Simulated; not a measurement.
Step 2 of the relaxation of B on the Si site + Ga on the Si site in ordered Si7Ge alloy, charge −2: positions (Å) and forces (eV/Å). Level of theory: PBE, PAW (plane waves to 420 eV). 2×2×2 shifted k-points, no spin polarisation. The relaxation began from the geometry relaxed at the charge before, with small random moves.

```
64
Lattice="11.0011 0.0000 0.0000 0.0000 11.0011 0.0000 0.0000 0.0000 11.0011" Properties=species:S:1:pos:R:3:forces:R:3 pbc="T T T"
Ge     0.0384     0.0562     0.0523    0.0132   -0.0534   -0.0141
B     -0.0718     2.8213     2.8078    0.1871   -0.0442    0.1656
Ga     1.2253     1.5880     1.5994   -0.0712    0.1067   -0.0606
Si     1.2222     3.9718     3.9621   -0.1888   -0.0684   -0.0564
Si     2.7063     0.0348     2.7376    0.1482   -0.1092    0.0224
Si     2.7146     2.7351     0.0230   -0.0013    0.0498    0.0764
Si     4.1036     1.3688     4.1007   -0.0603    0.0397    0.0316
Si     4.1052     4.1046     1.3637   -0.0610   -0.0069    0.0042
Ge    -0.0135     0.0498     5.4341    0.0087    0.0285   -0.0300
Si     0.0007     2.7468     8.2546    0.0131   -0.0058    0.0081
Si     1.3885     1.3876     6.8774    0.0322    0.0344   -0.0272
Si     1.4117     4.1077     9.6124   -0.0139    0.0077   -0.0278
Si     2.7499     0.0044     8.2556   -0.0147   -0.0078   -0.0326
Si     2.6912     2.7649     5.4311    0.0828   -0.1130    0.0624
Si     4.0914     1.4147     9.6209    0.0597   -0.0416   -0.0291
Si     4.0801     4.0975     6.8627    0.0314    0.0158   -0.0036
Ge    -0.0144     5.4358     0.0457    0.0304   -0.0242    0.0611
Si     0.0009     8.2613     2.7398    0.0323   -0.0210    0.0241
Si     1.3897     6.8811     1.3840    0.0050   -0.0310    0.0098
Si     1.4134     9.6121     4.1071   -0.0482    0.0246   -0.0145
Si     2.6961     5.4355     2.7543    0.0680    0.0815   -0.0495
Si     2.7477     8.2557    -0.0006   -0.0018    0.0117   -0.0147
Si     4.0856     6.8675     4.0931   -0.0096   -0.0173   -0.0157
Si     4.0933     9.6232     1.4061   -0.0430    0.0307    0.0375
Ge     0.0261     5.4698     5.4638    0.0337   -0.0284   -0.0171
Si     0.0074     8.2528     8.2482   -0.0092    0.0110    0.0049
Si     1.3871     6.8843     6.8761    0.0106   -0.0071    0.0087
Si     1.3717     9.6319     9.6263    0.0082   -0.0126    0.0140
Si     2.7421     5.5030     8.2393    0.0087   -0.0112    0.0035
Si     2.7472     8.2438     5.4966    0.0044   -0.0135    0.0211
Si     4.1097     6.8874     9.6106    0.0054    0.0077   -0.0149
Si     4.1117     9.6142     6.8848   -0.0116   -0.0151    0.0223
Ge     5.4912     0.0040     0.0009    0.0129   -0.0103   -0.0323
Si     5.4948     2.7440     2.7396    0.0262   -0.0053    0.0106
Si     6.9075     1.3848     1.3850   -0.0091    0.0375    0.0012
Si     6.9013     4.1045     4.1002   -0.0187    0.0227    0.0003
Si     8.3148     0.0469     2.7512   -0.0038    0.0266    0.0335
Si     8.3173     2.7547     0.0478    0.0018    0.0102    0.0253
Si     9.7539     1.5716     3.9548   -0.0143   -0.0284    0.0461
Si     9.7634     3.9549     1.5727   -0.1526    0.1399   -0.1447
Ge     5.5110     0.0092     5.4980    0.0147    0.0241   -0.0040
Si     5.5058     2.7458     8.2431   -0.0001    0.0187    0.0003
Si     6.9152     1.3981     6.8714   -0.0263    0.0242    0.0152
Si     6.9176     4.0989     9.6371    0.0101   -0.0036   -0.0366
Si     8.2538     0.0104     8.2417    0.0301   -0.0088    0.0290
Si     8.2899     2.7364     5.4591    0.0323   -0.0302   -0.0157
Si     9.6232     1.3640     9.6235   -0.0506    0.0348   -0.0554
Si     9.6158     4.1100     6.8796   -0.0125   -0.0004    0.0018
Ge     5.5129     5.5046     0.0111    0.0010   -0.0116   -0.0286
Si     5.5057     8.2483     2.7425    0.0120   -0.0008    0.0010
Si     6.9167     6.8770     1.3958   -0.0236    0.0152    0.0266
Si     6.9176     9.6367     4.0959    0.0092   -0.0250   -0.0063
Si     8.2921     5.4629     2.7292    0.0479   -0.0337    0.0031
Si     8.2553     8.2441     0.0072    0.0248    0.0048   -0.0213
Si     9.6196     6.8838     4.1035   -0.0504    0.0144   -0.0010
Si     9.6187     9.6244     1.3614    0.0001   -0.0091   -0.0014
Ge     5.4967     5.4951     5.4894    0.0044   -0.0201    0.0214
Si     5.5016     8.2527     8.2504    0.0114   -0.0172   -0.0102
Si     6.8974     6.8884     6.8890   -0.0155    0.0341   -0.0269
Si     6.8990     9.6108     9.6105   -0.0276    0.0201   -0.0106
Si     8.2593     5.4951     8.2539    0.0060   -0.0099    0.0285
Si     8.2613     8.2575     5.4908   -0.0105   -0.0177    0.0156
Si     9.6269     6.8685     9.6337   -0.0494    0.0224   -0.0454
Si     9.6239     9.6376     6.8667   -0.0285   -0.0359    0.0108
```

The cell's energy here lies 0.010 eV above the relaxed end, reached after 4 steps.
